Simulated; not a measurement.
How far to go with the k-point mesh: Ni (Fm-3m, 1 atom in the cell)

```
Ni
1.0
    0.00000     1.75472     1.75472
    1.75472     0.00000     1.75472
    1.75472     1.75472     0.00000
Ni
1
Direct
  0.00000   0.00000   0.00000
```
Moments meant for the start (each program seeds them in its own way; μB, in the order of the atoms Ni): 1.0.

Level of theory: PBE, PAW files (plane waves).

Base settings: basis.ecutwfc = 30.9 Ry; kpoints.mp_grid.grid = 16 16 16; hamiltonian.xc = pbe; hamiltonian.pseudopotentials = {kind: paw} (the program's default PAW files); magnetization.spin_polarized = true; scf.occupations.method = gaussian; scf.occupations.width = 0.0073 Ry.

The second cell is the first with its lattice scaled by 0.98.

Only quantities that move along the ladder and can be compared are tabulated.

The first cell is ferromagnetic in every run. The size of its moment changes with the mesh, which is part of the convergence error.

The starting cell has typed, rounded lattice constants, without a prior relaxation at this level. Its lattice was rescaled by up to half a per cent. With one magnetic atom in the cell only a parallel order is possible. The program's pressure includes its estimate of the finite-basis (Pulay) stress.

Steps (kpoints.mp_grid.grid): 3 3 3; 4 4 4; 5 5 5; 6 6 6; 7 7 7; 8 8 8; 9 9 9; 10 10 10; 11 11 11; 12 12 12; 14 14 14; 15 15 15; 16 16 16; 17 17 17; 19 19 19; 21 21 21; 23 23 23; 25 25 25; 28 28 28; 31 31 31; 35 35 35; 39 39 39; 43 43 43; 48 48 48; 53 53 53.

Question: What is the coarsest kpoints.mp_grid.grid that holds the energy of the compressed cell less the first within 0.2 meV/atom of the last step, with all finer ones?

Answer: 31 31 31; the step before is off by 0.24 meV/atom.

Question: What is the coarsest kpoints.mp_grid.grid that holds the pressure within 1 GPa of the last step, with all finer ones?

Answer: 6 6 6; the step before is off by 4.0 GPa.

Question: What is the coarsest kpoints.mp_grid.grid that holds the net moment within 0.01 μB/atom of the last step, with all finer ones?

Answer: 25 25 25; the step before is off by 0.015 μB/atom.

| kpoints.mp_grid.grid | free energy less the last step's (meV/atom) | energy of the compressed cell less the first (meV/atom) | pressure (GPa) | net moment (μB/atom) |
|---|---|---|---|---|
| 3 3 3 | 100.31 | 69.23 | 9.77 | 1.111 |
| 4 4 4 | -76.24 | 20.21 | -1.62 | 0.594 |
| 5 5 5 | 67.81 | 50.97 | 5.67 | 0.948 |
| 6 6 6 | -25.32 | 30.05 | 0.75 | 0.639 |
| 7 7 7 | 9.04 | 30.26 | 1.11 | 0.499 |
| 8 8 8 | -0.98 | 35.04 | 1.91 | 0.699 |
| 9 9 9 | -4.76 | 29.96 | 0.76 | 0.511 |
| 10 10 10 | -3.26 | 36.03 | 2.18 | 0.728 |
| 11 11 11 | -0.52 | 31.95 | 1.23 | 0.580 |
| 12 12 12 | 0.36 | 35.30 | 2.07 | 0.691 |
| 14 14 14 | 3.09 | 32.63 | 1.52 | 0.604 |
| 15 15 15 | -1.54 | 34.22 | 1.76 | 0.658 |
| 16 16 16 | 0.09 | 32.56 | 1.40 | 0.600 |
| 17 17 17 | 0.33 | 34.60 | 1.85 | 0.665 |
| 19 19 19 | 1.10 | 33.96 | 1.82 | 0.657 |
| 21 21 21 | 0.41 | 33.08 | 1.58 | 0.625 |
| 23 23 23 | -0.08 | 33.18 | 1.55 | 0.623 |
| 25 25 25 | -0.13 | 33.42 | 1.59 | 0.631 |
| 28 28 28 | 0.17 | 33.34 | 1.62 | 0.633 |
| 31 31 31 | 0.09 | 33.67 | 1.69 | 0.643 |
| 35 35 35 | 0.04 | 33.44 | 1.63 | 0.635 |
| 39 39 39 | -0.03 | 33.59 | 1.64 | 0.637 |
| 43 43 43 | 0.00 | 33.61 | 1.66 | 0.639 |
| 48 48 48 | 0.00 | 33.59 | 1.65 | 0.638 |
| 53 53 53 | 0.00 | 33.58 | 1.65 | 0.638 |

The energy difference between the two cells stays within 1 meV/atom of the last step's from 19 19 19 on, the total only from 21 21 21 on. But the errors of the two cells do not reliably cancel: at 16 16 16 the total is only 0.09 meV/atom from the last step's, while the difference is 32.56 meV/atom against 33.58 at the last step.

Two neighbours can agree and both be off: 6 6 6 and 7 7 7 differ by 0.21 meV/atom in the energy of the compressed cell less the first, yet both lie more than 3 meV/atom from the last step.

Keys are those of the program.
